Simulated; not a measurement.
The starting structures come from a database of crystals and need not be the phases stable at ambient conditions.

 Where the default PAW files enter, the runs use the earlier of the program's two default sets.

**Evanescent states of RbBr (Fm-3m, rock salt, the ambient phase, 2 atoms a cell, 41.3 Å³ an atom) along the normal of (111)**

All values below come from r2SCAN (plane waves, PAW).

No gap correction and no spin-orbit coupling.

Energies count from the valence-band top; κ is the least over a 12×12 mesh across the current.

```
E (eV)     κ (1/Å)  where
------  ----------  -----
0.12         0.149      Γ
0.34         0.243      Γ
0.57         0.296      Γ
0.81         0.331      Γ
1.03         0.356      Γ
1.26    (withheld)      Γ
1.50    (withheld)      Γ
1.73    (withheld)      Γ
1.96    (withheld)      Γ
2.19    (withheld)      Γ
2.42    (withheld)      Γ
2.65    (withheld)      Γ
2.88    (withheld)      Γ
3.10    (withheld)      Γ
3.33    (withheld)      Γ
3.56    (withheld)      Γ
3.79         0.303      Γ
4.03         0.276      Γ
4.25         0.242      Γ
4.49         0.198      Γ
4.71         0.135      Γ
```

Task: Complete the blanks.

Result: 
- 1.26, κ (1/Å): 0.373
- 1.50, κ (1/Å): 0.384
- 1.73, κ (1/Å): 0.391
- 1.96, κ (1/Å): 0.394
- 2.19, κ (1/Å): 0.393
- 2.42, κ (1/Å): 0.389
- 2.65, κ (1/Å): 0.383
- 2.88, κ (1/Å): 0.373
- 3.10, κ (1/Å): 0.361
- 3.33, κ (1/Å): 0.345
- 3.56, κ (1/Å): 0.326
